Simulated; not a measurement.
The reference is MgTe in the wurtzite structure (space group P6_3mc, No. 186; a = 4.6085 Å, c = 7.5007 Å). Axes: x lies along a and z along c of the hexagonal cell.

It is then changed as follows: biaxial strain −4.75 %, plane normal [001], relaxed out of plane (Cartesian); in-plane vectors clamped, the third vector and the atoms free.

Levels (PAW): PBE (420 eV, without spin-orbit coupling); r2SCAN (500 eV, without spin-orbit coupling); HSE06 (420 eV, no spin-orbit coupling); PBE+SOC (420 eV, spin-orbit coupling included).

At the geometry relaxed with PBE, these levels gave the following band gaps, in shuffled order: (a) 2.24 eV, (b) 2.91 eV, (c) 1.96 eV, (d) 3.08 eV.

**Question.** Match each gap to its level.

**Answer.** (a) PBE; (b) r2SCAN; (c) PBE+SOC; (d) HSE06.

Single points use the geometry relaxed with PBE. The spin-orbit shifts are approximate. With Te present, leaving out spin-orbit coupling can change the band edges. Stability against distortions was not tested.
